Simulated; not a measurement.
**Predicting a run: zincblende CdSe (F-43m), hydrostatic pressure (both signs)**

Cell and atoms relaxed with r2SCAN to each stress σ (compression positive); gaps by r2SCAN with spin-orbit coupling, rigid bands (plane waves, PAW). Unloaded cell: a = b = c = 4.3371 Å, α = β = γ = 60.00°.

```json
[
 {"σ (GPa)": "0", "ln(V/V₀) (%)": "0", "gap (eV)": "0.925"},
 {"σ (GPa)": "-2.00", "ln(V/V₀) (%)": "4.27", "gap (eV)": "0.828"},
 {"σ (GPa)": "2.00", "ln(V/V₀) (%)": "-3.56", "gap (eV)": "1.005"},
 {"σ (GPa)": "10.00", "ln(V/V₀) (%)": "-14.07", "gap (eV)": "1.231"}
]
```

**Question.** Fit E_g = 0.925 eV + aσ + bσ² and ε = cσ + dσ² to the loaded rows by least squares.

**Answer.** a = 0.0445 eV/GPa, b = -0.00140 eV/GPa²; c = -1.97 %/GPa, d = 0.0564 %/GPa².

**Question.** One run was withheld, at σ = 5.00 GPa. Predict its gap and its ln(V/V₀), then set them beside the run.

**Answer.** E_g = 0.925 + (0.0445)(5.00) + (-0.00140)(5.00)² = 1.113 eV and ε = (-1.97)(5.00) + (0.0564)(5.00)² = -8.44 %. The run gave 1.103 eV and -8.07 %, misses of 0.010 eV and 0.37 percentage points.

Gaps are resolved to about 0.01 eV; third decimals are kept for the arithmetic. Every relaxation keeps the zincblende phase (space group F-43m under this load), so a transition, a distortion that breaks the symmetry or fracture can't show.
